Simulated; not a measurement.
Structures of equal composition on the (000-1) surface of wurtzite AlN (N plane on top): 2x2 N adatom at H3; 2x2 N adatom at T4. The slabs share one bottom face, and each structure is named by its start. These are constructed structures in small cells; real faces may alloy, dewet or reconstruct in larger ones, and not all known structures of the face are among them. Slabs of about 13 Å, Fermi-Dirac smearing of 0.025 eV. Bottom of the slabs: H caps. Relaxed from the named starts with such symmetry as they have, on meshes of like density; energies extrapolated to zero smearing; spin only where a row says so; no spin-orbit coupling, no U. Brackets mark spin-polarised runs, whose order is one that fits the cell. Where a second, spin-polarised start was run, the lower counts.

Calculation: r2SCAN, at the PBE geometry (plane waves to 500 eV, PAW).

Problem. Rank these by energy per 1x1 cell (lowest first), as r2SCAN, at the PBE geometry gives it.

Solution. 2x2 N adatom at T4 (0.000 eV, gap 0.74 eV on the mesh), 2x2 N adatom at H3 (0.750 eV, a narrow gap of 0.19 eV by band count)
